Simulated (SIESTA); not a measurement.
## Short convergence ladders for NaBr (I4mm, 2 atoms in the cell)

```yaml
crystal:
  lattice:
    - [0.00000, 2.97008, 2.97008]
    - [2.97008, 0.00000, 2.97008]
    - [2.97008, 2.97008, 0.00000]
  atoms:
    - { symbol: Na, position: [0.00842, 0.00842, 0.99158] }
    - { symbol: Br, position: [0.50000, 0.50000, 0.50000] }
```

Base method: GGA PBE, numerical atomic orbitals TZP, PseudoDojo PBE standard norm-conserving potentials (rewritten from UPF to PSML) (SIESTA 5.4.2).

Base settings: XC.functional = GGA; XC.authors = PBE; potentials = PseudoDojo PBE standard; PAO.BasisSize = TZP; PAO.EnergyShift = 0.01 Ry; MeshCutoff = 400 Ry; kgrid.MonkhorstPack = 3 3 3; OccupationFunction = FD; ElectronicTemperature = 232.09 K; MaxSCFIterations = 150.

**The cutoff of the real-space grid**

The second cell is the first with its lattice scaled by 0.98.

The k-mesh stays at the base's, so the ladder's end is converged at best in this setting alone.

Only quantities that move along the ladder and can be compared are tabulated; the gap is left out on so coarse a mesh.

```tsv
MeshCutoff	free energy less the last step's (meV/atom)	energy of the compressed cell less the first (meV/atom)	pressure (GPa)	largest difference of a force vector from the last step's (eV/Å)
200 Ry (211 Ry used)	-15.84	18.77	0.97	0.054
240 Ry (241 Ry used)	-10.67	18.11	0.93	0.024
360 Ry (376 Ry used)	-2.48	17.12	0.87	0.023
540 Ry (541 Ry used)	-0.67	16.93	0.87	0.011
700 Ry (846 Ry used)	-0.07	16.71	0.82	0.002
960 Ry (962 Ry used)	0.00	16.84	0.85	0.000
```

Coarsest MeshCutoff that holds the energy of the compressed cell less the first within 0.5 meV/atom of the last step, with all finer ones: 360 Ry (376 Ry used); the step before is off by 1.3 meV/atom.

Coarsest MeshCutoff that holds the forces within 0.01 eV/Å of the last step, with all finer ones: 700 Ry (846 Ry used); the step before is off by 0.011 eV/Å.

Coarsest MeshCutoff that holds the free energy within 0.5 meV/atom of the last step, with all finer ones: 700 Ry (846 Ry used); the step before is off by 0.67 meV/atom.

The energy difference between the two cells stays within 1 meV/atom of the last step's from 360 Ry on, the total only from 540 Ry on: much of the error is common to both cells and cancels.

**The cutoff for other potential files**

Level: DFT, GGA PBE, numerical atomic orbitals TZP, PseudoDojo PBE stringent norm-conserving potentials (rewritten from UPF to PSML).

In this ladder: pseudopotentials = PseudoDojo PBE stringent.

The second cell is the first with its lattice scaled by 0.98.

The k-mesh stays at the base's, so the ladder's end is converged at best in this setting alone.

Only quantities that move along the ladder and can be compared are tabulated; the gap is left out on so coarse a mesh.

```csv
MeshCutoff,free energy less the last step's (meV/atom),energy of the compressed cell less the first (meV/atom),pressure (GPa),largest difference of a force vector from the last step's (eV/Å)
180 Ry (211 Ry used),-69.88,22.22,1.47,0.051
220 Ry (241 Ry used),-49.64,1.98,1.36,0.021
280 Ry (305 Ry used),-25.29,18.16,1.08,0.013
340 Ry (376 Ry used),-13.34,16.88,0.93,0.022
480 Ry (541 Ry used),-3.82,15.88,0.83,0.010
600 Ry (685 Ry used),-1.23,14.32,0.80,0.004
800 Ry (846 Ry used),0.00,15.51,0.77,0.000
```

At 220 Ry and 600 Ry the smaller, compressed cell meets the cutoff with fewer grid points than the first cell. Their energy difference then mixes two grids and drops out of the trend (1.98 meV/atom at 220 Ry): an artefact, not a property of the crystal.

Coarsest MeshCutoff that holds the pressure within 0.5 GPa of the last step, with all finer ones: 280 Ry (305 Ry used); the step before is off by 0.60 GPa.

Coarsest MeshCutoff that holds the energy of the compressed cell less the first within 2 meV/atom: not settled: the last two steps still differ by 1.2 meV/atom, over half the tolerance, and the one at 600 Ry mixes two grids, so the ladder does not show it.

Coarsest MeshCutoff that holds the free energy within 5 meV/atom of the last step, with all finer ones: 480 Ry (541 Ry used); the step before is off by 13 meV/atom.

**The relaxed cell against the cutoff**

On NaBr (Fm-3m, 2 atoms in the cell): atoms on their sites.

In this ladder: MD.TypeOfRun = CG; MD.Steps = 40; MD.MaxForceTol = 0.02 eV/Ang; MD.VariableCell = true; MD.MaxStressTol = 0.05 GPa.

The k-mesh stays at the base's, so the ladder's end is converged at best in this setting alone.

Only quantities that move along the ladder and can be compared are tabulated; the gap is left out on so coarse a mesh.

| MeshCutoff | relaxed volume (Å³/atom) | relaxation steps |
|---|---|---|
| 200 Ry (203 Ry used) | 27.324 | 6 |
| 240 Ry (296 Ry used) | 27.169 | 2 |
| 280 Ry (297 Ry used) | 27.172 | 2 |
| 340 Ry (367 Ry used) | 27.100 | 3 |
| 480 Ry (530 Ry used) | 27.045 | 3 |
| 600 Ry (671 Ry used) | 27.051 | 3 |
| 800 Ry (828 Ry used) | 27.048 | 3 |

Coarsest MeshCutoff that holds the relaxed volume within 0.135 Å³/atom of the last step, with all finer ones: 240 Ry (296 Ry used); the step before is off by 0.28 Å³/atom.

At the lowest cutoff the cell relaxes to a volume 1.0 % larger than at the highest.

On the base run: the starting cell has typed, rounded lattice constants, without a prior relaxation at this level. Its lattice was rescaled by up to half a per cent. One atom was moved a little off its site on purpose. Values carry the incompleteness of an atom-centred basis.

Left out of this page: 8 runs of the series outside the window shown, repeating another row's setting, or not comparable.
